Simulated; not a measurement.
Input:

```xyz
2
Lattice="0.0000 2.2529 2.2529 2.2529 0.0000 2.2529 2.2529 2.2529 0.0000" Properties=species:S:1:pos:R:3 pbc="T T T"
Zn     0.0000     0.0000     0.0000
O      3.3793     3.3793     3.3793
```

Calculation: r2SCAN with spin-orbit coupling, rigid bands (plane waves, PAW). Condition of this run: hydrostatic pressure 5 GPa (the target of the relaxation). How the cell was made: cell and atoms relaxed with r2SCAN, then loaded as said.

Task: Predict the electron conductivity mass (n e² τ/σ) at 300 K, by direction if it differs.

Result: 0.20 mₑ.

Task: What conductivity effective mass do dilute holes have at 300 K?

Result: 1.76 mₑ.

Task: And the band gap?

Result: 1.14 eV at this level; semilocal functionals usually fall short of the measured gap.

Rigid bands, one relaxation time for all states, no polarons.

ZnO under load (space group F-43m) is not the form stable at room temperature and pressure; it is a metastable, high-pressure, high- or low-temperature or hypothetical form.
